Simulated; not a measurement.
## Effect of Li interstitial (started 1.83 Å from the nearest host atom), symmetric start on TiN

Take an 8-atom supercell of TiN in the rock salt structure (space group Fm-3m, No. 225; a = 4.233 Å) at its relaxed geometry as the base.

It is then changed as follows: a neutral Li interstitial (started 1.83 Å from the nearest host atom), symmetric start, atoms relaxed at fixed cell.

The values are results of r2SCAN, PAW, 500 eV (no spin-orbit coupling), earlier PAW set, not measurements. Γ-centred 8×8×8 mesh, Fermi–Dirac width 0.05 eV.

```csv
quantity,base,changed,shift
pressure,0.1 GPa,30.2 GPa,+30.15 GPa
largest displacement of a host atom from its site in the perfect cell,–,0.21 Å,–
final site of the added atom,–,4 N at 1.77 Å (tetrahedral),–
```

Final structure:

```
CELL_PARAMETERS angstrom
     -4.23332     0.00000     0.00000
      0.00000     0.00000     4.23332
      0.00000     4.23332     0.00000
ATOMIC_POSITIONS crystal
  N  0.00851 0.00851 0.00851
  N  0.49149 0.00851 0.49149
  N  0.49149 0.49149 0.00851
  N  0.00851 0.49149 0.49149
  Ti 0.52843 0.52843 0.52843
  Ti 0.97157 0.52843 0.97157
  Ti 0.97157 0.97157 0.52843
  Ti 0.52843 0.97157 0.97157
  Li 0.25000 0.25000 0.25000
```

The cell is small, so the values are those of an ordered compound at a high defect concentration; dilute-limit values will differ. The defect started on the symmetric site and kept its symmetry, so it may sit on a saddle. The final runs are not spin-polarised. An odd electron count without spin: LiTi4N4 and TiN. The defect cell is not spin-polarised.
